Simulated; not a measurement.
Ni on the 1x1 (110) surface of zinc-blende InP (cut with top plane In + P), one in a 2x1 cell, started at the site 'bridge In-P (span 5.2 Å)'

Host crystal: zinc-blende InP, with a band gap (PBE, scalar-relativistic without spin-orbit coupling).

Method: PBE (plane waves to 420 eV, PAW).

Slab: 21 atoms, 8.9 Å thick at the start under the adsorbate (thin: gaps and levels are the slab's own); k 3x4x1, smearing 0.01 eV, dipole-corrected; 8 atoms held, the rest relaxed; no symmetry held; spin-polarised, ending with about 0.2 μB a cell, a value that depends on the mesh; orders that need a larger cell were not tried, no spin-orbit, no U, no dispersion correction. The slab shows no gap over 0.04 eV on its mesh. At the end it is bonded to 4 In + 3 P. In PBE it is, or lies within 0.03 eV of, the lowest of the starts that converged.

The energy of the end state, in which the adsorbate ended below the top plane of the host, against an atom of fcc Ni, ferromagnetic is 0.94 eV and the work function of the top face is 4.68 eV. The change of the step from the bottom to the top vacuum level, against the clean slab is 0.13 eV. The energy released by relaxation is 2.19 eV and the height of the binding atom over the mean of the host atoms within 0.3 Å of the top one comes out as -0.800 Å. The largest move of a host atom is 0.40 Å. In the relaxation the adsorbate left its starting site by 1.5 Å along the surface (2.1 Å in all), and the cost is around 2.9 core-hours (rough).

A negative adsorption energy means that the adsorbate is more stable on the surface than in its reference.
